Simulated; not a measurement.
A calculation on MoGe2 (I4/mmm, No. 139, 3 atoms in the cell; start mp-10201) returned lattice constant a 3.309 Å, lattice parameter c 8.172 Å, cohesive energy 4.85 eV/atom.

Which level of theory produced these numbers?
A) r²SCAN+rVV10
B) PBE-D3(BJ)
C) PBEsol
D) PBE

A, r²SCAN+rVV10

The others give: PBE-D3(BJ) 3.298 Å, 8.192 Å, 5.26 eV/atom; PBE 3.336 Å, 8.289 Å, 4.73 eV/atom; PBEsol 3.297 Å, 8.188 Å, 5.38 eV/atom.

Unless a cell is named, each level is at its own relaxed cell (PBE 15.38, PBE-D3(BJ) 14.85, PBEsol 14.83, r²SCAN+rVV10 14.92 Å³/atom).

Caveats: the relaxation could not lower the start's symmetry, so the cell can be a saddle point above a distorted one (PBE-D3(BJ), PBE, PBEsol, r²SCAN+rVV10). The program's density-functional and Hartree–Fock values are scalar-relativistic unless marked +SOC, with PAW data made under PBE.

A start named mp-… is a Materials Project structure, which need not be a measured phase.
